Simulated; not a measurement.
Bader charge (e) of the atoms of the slab's upper half, from the top down, for a constructed model of the (111) surface of fcc Au, a pseudomorphic layer of Ag in the host's stacking (bottom of the slab: a bare face, its two planes held).

Level of theory: PBE (plane waves to 420 eV, PAW).

Set-up: 7 atoms, 14.4 Å thick at the start; mesh 15x15x1; 0.1 eV smearing; dipole correction on; 2 atoms held, the rest relaxed; held to the start's symmetry, so lower structures may exist; no spin, no spin-orbit, no U. It is one candidate, not shown to be the stable structure of the face.

| atom | depth (Å) | Bader charge (e) |
|---|---|---|
| Ag7 | 0.00 | 0.06 |
| Au6 | 2.38 | -0.06 |
| Au5 | 4.80 | 0.00 |
| Au4 | 7.20 | 0.00 |
